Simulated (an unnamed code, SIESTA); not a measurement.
An unnamed-code input for a relaxation of cell and atoms of MgSiSb2 (I-42d, 8 atoms in the cell) (DFT, PBEsol, plane waves, PAW files made with PBE):

Unnamed-code input:
```yaml
crystal:
  lattice:
    - [-3.222200, 3.222200, 5.971605]
    - [3.222200, -3.222200, 5.971605]
    - [3.222200, 3.222200, -5.971605]
  atoms:
    - { symbol: Mg, position: [0.000000, 0.000000, 0.000000] }
    - { symbol: Mg, position: [0.750000, 0.250000, 0.500000] }
    - { symbol: Si, position: [0.500000, 0.500000, 0.000000] }
    - { symbol: Si, position: [0.250000, 0.750000, 0.500000] }
    - { symbol: Sb, position: [0.875000, 0.404920, 0.029920] }
    - { symbol: Sb, position: [0.595080, 0.625000, 0.470080] }
    - { symbol: Sb, position: [0.375000, 0.845080, 0.970080] }
    - { symbol: Sb, position: [0.154920, 0.125000, 0.529920] }
basis:
  ecutwfc: 30.9 Ry
kpoints:
  mp_grid: { grid: [3, 3, 3] }
hamiltonian:
  xc: pbesol
  pseudopotentials: { paw: { folder: ./paw }, kind: paw }
scf:
  occupations: { method: fixed }
relax:
  cell: {}
output:
  forces: true
  eigenvalues: true
  stress: true
```

### Question
Write the same calculation as an input for SIESTA.

### Answer
One input that does it (others would too):

```
# files in the folder: Mg.psml Si.psml Sb.psml (PseudoDojo PBEsol standard)
SystemName  MgSiSb2
SystemLabel MgSiSb2

NumberOfAtoms                8
NumberOfSpecies              3
%block ChemicalSpeciesLabel
  1 12 Mg
  2 14 Si
  3 51 Sb
%endblock ChemicalSpeciesLabel
LatticeConstant              1.0 Ang
%block LatticeVectors
    -3.222200000    3.222200000    5.971605000
     3.222200000   -3.222200000    5.971605000
     3.222200000    3.222200000   -5.971605000
%endblock LatticeVectors
AtomicCoordinatesFormat      Ang
%block AtomicCoordinatesAndAtomicSpecies
     0.000000000    0.000000000    0.000000000  1
     0.000000000    3.222200000    2.985802500  1
     0.000000000    0.000000000    5.971605000  2
     3.222200000    0.000000000    2.985802500  2
    -1.418283552    1.611100000    7.464506250  3
     1.611100000    1.418283552    4.478703750  3
     4.640483552    1.611100000    1.492901250  3
     1.611100000    1.803916448   -1.492901250  3
%endblock AtomicCoordinatesAndAtomicSpecies

XC.functional                GGA
XC.authors                   PBEsol
PAO.BasisSize                DZP
PAO.EnergyShift              0.01 Ry
MeshCutoff                   350 Ry
%block kgrid.MonkhorstPack
    3   0   0  0.0
    0   3   0  0.0
    0   0   3  0.0
%endblock kgrid.MonkhorstPack
OccupationFunction           FD
ElectronicTemperature        10 K

MaxSCFIterations             150
SCF.Mixer.Method             Pulay
SCF.Mixer.Weight             0.1
SCF.Mixer.History            6
SCF.DM.Tolerance             1.0E-04
Diag.ParallelOverK           true
MD.TypeOfRun                 CG
MD.Steps                     40
MD.MaxForceTol               0.02 eV/Ang
MD.VariableCell              true
MD.MaxStressTol              0.05 GPa
WriteForces                  true
Charge.Mulliken              end
```

Basis, cutoffs, solver keys and any potentials are the target program's own. This input uses DFT, GGA PBEsol, numerical atomic orbitals DZP, PseudoDojo PBEsol standard norm-conserving potentials (rewritten from UPF to PSML).

The starting cell comes from a database of computed structures (which also holds hypothetical and non-ambient phases and stackings), without a prior relaxation at this level.
